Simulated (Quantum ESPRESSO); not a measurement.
**Input and output of a self-consistent single point for BeSO₄ (I-4, 6 atoms in the cell) (Quantum ESPRESSO)**

Method: PBEsol, GBRV 1.5 ultrasoft (PBESOL) pseudopotentials (plane waves; Quantum ESPRESSO 7.5).

Input:

```fortran
&control
  calculation = 'scf',
  prefix = 'pwscf',
  outdir = './tmp',
  pseudo_dir = './',
  tprnfor = .true.,
  tstress = .true.,
/
&system
  ibrav = 0,
  nat = 6,
  ntyp = 3,
  ecutwfc = 40,
  ecutrho = 200,
  occupations = 'smearing',
  smearing = 'methfessel-paxton',
  degauss = 0.0036749,
/
&electrons
  conv_thr = 1.0d-9,
  mixing_beta = 0.3,
/
ATOMIC_SPECIES
S     32.0600  s_pbesol_v1.4.uspp.F.UPF
Be     9.0122  be_pbesol_v1.4.uspp.F.UPF
O     15.9990  o_pbesol_v1.2.uspp.F.UPF
CELL_PARAMETERS angstrom
  -2.2450000000     2.2450000000     3.4500000000
   2.2450000000    -2.2450000000     3.4500000000
   2.2450000000     2.2450000000    -3.4500000000
ATOMIC_POSITIONS bohr
S     0.0000000000    0.0000000000    0.0000000000
Be    0.0000000000    4.2424351498    3.2597775650
O    -1.0860633983    1.9854596501    1.6950843338
O    -2.2569754997    5.3284985481    4.8244707962
O     1.0860633983    6.4994106495    1.6950843338
O     2.2569754997    3.1563717514    4.8244707962
K_POINTS automatic
8 8 8  1 1 1
```

Output (repeated stretches shortened):

```
     Message from routine setup:
     using ibrav=0 with symmetry is DISCOURAGED, use correct ibrav instead
     G-vector sticks info
     --------------------
     sticks:   dense  smooth     PW     G-vecs:    dense   smooth      PW
     Sum        1235     991    303                22341    16011    2775

     bravais-lattice index     =            0
     lattice parameter (alat)  =       8.8601  a.u.
     unit-cell volume          =     469.3625 (a.u.)^3
     number of atoms/cell      =            6
     number of atomic types    =            3
     number of electrons       =        34.00
     number of Kohn-Sham states=           21
     kinetic-energy cutoff     =      40.0000  Ry
     charge density cutoff     =     200.0000  Ry
     scf convergence threshold =      1.0E-09
     mixing beta               =       0.3000
     number of iterations used =            8  plain     mixing
     Exchange-correlation= SLA  PW   PSX  PSC
                           (   1   4  10   8   0   0   0)

     crystal axes: (cart. coord. in units of alat)
               a(1) = (  -0.478826   0.478826   0.735834 )
               a(2) = (   0.478826  -0.478826   0.735834 )
               a(3) = (   0.478826   0.478826  -0.735834 )

     reciprocal axes: (cart. coord. in units 2 pi/alat)
               b(1) = (  0.000000  1.044222  0.679501 )
               b(2) = (  1.044222  0.000000  0.679501 )
               b(3) = (  1.044222  1.044222  0.000000 )

     ./s_pbesol_v1.4.uspp.F.UPF
     Pseudo is Ultrasoft + core correction, Zval =  6.0
     Using radial grid of  907 points,  6 beta functions with:
     Q(r) pseudized with  8 coefficients,  rinner =    1.300   1.300   1.300
                                                       1.300   1.300

     ./be_pbesol_v1.4.uspp.F.UPF
     Pseudo is Ultrasoft, Zval =  4.0
     Using radial grid of  769 points,  6 beta functions with:
     Q(r) pseudized with 10 coefficients,  rinner =    1.000   1.000   1.000
                                                       1.000   1.000

     ./o_pbesol_v1.2.uspp.F.UPF
     Pseudo is Ultrasoft + core correction, Zval =  6.0
     Using radial grid of  737 points,  5 beta functions with:
     Q(r) pseudized with  8 coefficients,  rinner =    0.900   0.900   0.900
                                                       0.900   0.900

     atomic species   valence    mass     pseudopotential
     S                 6.00    32.06000     S ( 1.00)
     Be                4.00     9.01220     Be( 1.00)
     O                 6.00    15.99900     O ( 1.00)

      4 Sym. Ops. (no inversion) found

   Cartesian axes

     site n.     atom                  positions (alat units)
         1        S      tau(   1) = (   0.0000000   0.0000000   0.0000000  )
         2        Be     tau(   2) = (   0.0000000   0.4788255   0.3679172  )
         3        O      tau(   3) = (  -0.1225793   0.2240904   0.1913169  )
         4        O      tau(   4) = (  -0.2547352   0.6014049   0.5445174  )
         5        O      tau(   5) = (   0.1225793   0.7335607   0.1913169  )
         6        O      tau(   6) = (   0.2547352   0.3562462   0.5445174  )

     number of k points=    76  Methfessel-Paxton smearing, width (Ry)=  0.0037
                       cart. coord. in units 2pi/alat
        k(    1) = (   0.1305277   0.1305277   0.0849376), wk =   0.0312500
        k(    2) = (   0.2610554   0.2610554   0.0849376), wk =   0.0312500
        k(    3) = (   0.3915831   0.3915831   0.0849376), wk =   0.0312500
   [... 73 lines left out ...]

     Dense  grid:    22341 G-vectors     FFT dimensions: (  40,  40,  40)

     Smooth grid:    16011 G-vectors     FFT dimensions: (  36,  36,  36)

     Initial potential from superposition of free atoms

     starting charge      33.9998, renormalised to      34.0000

     Self-consistent Calculation

     iteration #  1     ecut=    40.00 Ry     beta= 0.30
     Davidson diagonalization with overlap
     ethr =  1.00E-02,  avg # of iterations =  3.1

     total energy              =    -181.03349210 Ry
     estimated scf accuracy    <       1.48500741 Ry

     iteration #  2     ecut=    40.00 Ry     beta= 0.30
     Davidson diagonalization with overlap
     ethr =  4.37E-03,  avg # of iterations =  2.0

     total energy              =    -181.24564353 Ry
     estimated scf accuracy    <       0.07534192 Ry

     iteration #  3     ecut=    40.00 Ry     beta= 0.30
     Davidson diagonalization with overlap
     ethr =  2.22E-04,  avg # of iterations =  6.1

     total energy              =    -181.25920546 Ry
     estimated scf accuracy    <       0.01975928 Ry

   [... 7 blocks of this kind left out ...]

     iteration # 11     ecut=    40.00 Ry     beta= 0.30
     Davidson diagonalization with overlap
     ethr =  3.02E-10,  avg # of iterations =  3.2

     total energy              =    -181.26196647 Ry
     estimated scf accuracy    <          1.2E-09 Ry

     iteration # 12     ecut=    40.00 Ry     beta= 0.30
     Davidson diagonalization with overlap
     ethr =  3.42E-12,  avg # of iterations =  4.4

     End of self-consistent calculation

          k = 0.1305 0.1305 0.0849 (  1999 PWs)   bands (ev):

   -93.5878 -20.7407 -16.5296 -16.3972 -16.3369  -8.2109  -5.1935  -4.9892
    -4.4731  -1.2802  -0.6638  -0.1435   0.1606   0.3041   0.8777   1.7028
     1.7220   9.1368  10.1891  10.8938  11.0207

          k = 0.2611 0.2611 0.0849 (  2000 PWs)   bands (ev):

   -93.5878 -20.6630 -16.6263 -16.5197 -16.3395  -7.8830  -5.3940  -4.7441
    -4.2619  -1.4106  -0.7115  -0.4929  -0.0985   0.1715   1.1178   1.6919
     1.7407   9.7417  10.4263  10.7979  11.3171

   [... 74 blocks of this kind left out ...]

     the Fermi energy is     5.7345 ev

!    total energy              =    -181.26196652 Ry
     estimated scf accuracy    <          1.5E-10 Ry
     smearing contrib. (-TS)   =       0.00000000 Ry
     internal energy E=F+TS    =    -181.26196652 Ry

     The total energy is F=E-TS. E is the sum of the following terms:
     one-electron contribution =    -107.91185966 Ry
     hartree contribution      =      65.36971537 Ry
     xc contribution           =     -42.72108273 Ry
     ewald contribution        =     -95.99873950 Ry

     convergence has been achieved in  12 iterations

     Forces acting on atoms (cartesian axes, Ry/au):

     atom    1 type  1   force =     0.00000000    0.00000000    0.00000000
     atom    2 type  2   force =     0.00000000    0.00000000    0.00000000
     atom    3 type  3   force =    -0.00961215   -0.04230351   -0.06531698
     atom    4 type  3   force =    -0.04230351    0.00961215    0.06531698
     atom    5 type  3   force =     0.00961215    0.04230351   -0.06531698
     atom    6 type  3   force =     0.04230351   -0.00961215    0.06531698

     Total force =     0.156822     Total SCF correction =     0.000042

          total   stress  (Ry/bohr**3)                   (kbar)     P=       16.85
   0.00025928   0.00000000  -0.00000000           38.14        0.00       -0.00
   0.00000000   0.00025928  -0.00000000            0.00       38.14       -0.00
   0.00000000   0.00000000  -0.00017483            0.00        0.00      -25.72

   JOB DONE.
```

The run converged in 12 iterations.

The starting cell comes from a database of published, mostly measured structures (it also holds non-ambient and calculated ones), without a prior relaxation at this level. Forces in this geometry exceed 1 eV/Å.

Cost on one core of a shared machine: roughly 2 min.
